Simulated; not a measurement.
TaC: response to strain

Start from TaC in the rock salt structure (space group Fm-3m, No. 225; a = 4.4760 Å; relaxed with 0.1 eV smearing). Axes: x, y, z lie along the cube axes.

Strains are applied to the cell and any free atomic positions relax; under biaxial strain the out-of-plane vector relaxes too; under stress the whole cell relaxes.

All numbers come from PBE/PAW, no spin-orbit coupling, earlier PAW set.

Notes on the quantities. pressure: mean of the normal stresses, compression positive; energy relative to the base: free energy F.

```tsv
change	pressure	space group	energy relative to the base	volume per atom
base	0.0 GPa	Fm-3m (No. 225)	0 meV/atom	11.21 Å³
biaxial strain −3.51 %, plane normal [001], relaxed out of plane	___	I4/mmm (No. 139)	+79 meV/atom	10.57 Å³
biaxial strain −0.66 %, plane normal [001], relaxed out of plane	3.7 GPa	I4/mmm (No. 139)	+2.5 meV/atom	11.09 Å³
biaxial strain −4.02 %, plane normal [110], relaxed out of plane	___	Immm (No. 71)	+83 meV/atom	10.62 Å³
biaxial strain +1.73 %, plane normal [111], relaxed out of plane	-6.7 GPa	R-3m (No. 166)	+12 meV/atom	11.46 Å³
isotropic strain +1.74 %	-15.0 GPa	Fm-3m (No. 225)	+29 meV/atom	11.80 Å³
isotropic strain +5.07 %	-35.1 GPa	Fm-3m (No. 225)	+0.224 eV/atom	13.00 Å³
uniaxial strain ε_zz = −4.29 %	17.1 GPa	I4/mmm (No. 139)	+55 meV/atom	10.73 Å³
tensor shear ε_xy = −2.13 %	0.2 GPa	Immm (No. 71)	+11 meV/atom	11.20 Å³
uniaxial stress, 8 GPa compression along x	–	I4/mmm (No. 139)	+3.0 meV/atom	11.12 Å³
```

Some entries are withheld; estimate them.


- biaxial strain −3.51 %, plane normal [001], relaxed out of plane, pressure: 23.4 GPa
- biaxial strain −4.02 %, plane normal [110], relaxed out of plane, pressure: 20.8 GPa

Stability under load was not tested beyond the relaxation. The final runs are not spin-polarised. An odd electron count without spin: TaC.
